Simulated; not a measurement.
Bader charge (e) of the atoms of the slab's upper half, from the top down, for a constructed model of the (111) surface of fcc Al, a layer of Rh in place of the third plane (bottom of the slab: a bare face, its two planes held).

Calculation: PBE (plane waves to 420 eV, PAW).

Model: 6-atom slab, 11.9 Å thick at the start with caps and adatoms (thin: gaps and levels are the slab's own), 15x15x1 mesh, Fermi-Dirac 0.1 eV, dipole correction, 2 atoms held, the rest relaxed; held to the start's symmetry, so lower structures may exist; no spin, no spin-orbit, no U. In PBE it is, or lies within 0.01 eV a 1x1 cell of, the lowest of the 2 structures of its composition computed so far; subsurface sites and larger cells were not tried.

Task: The atoms and their depths (Å) are Al6 0.00, Al5 2.36, Rh4 4.33. Give the Bader charge (e) of each.

Result: Al6 -0.06, Al5 0.99, Rh4 -1.89.
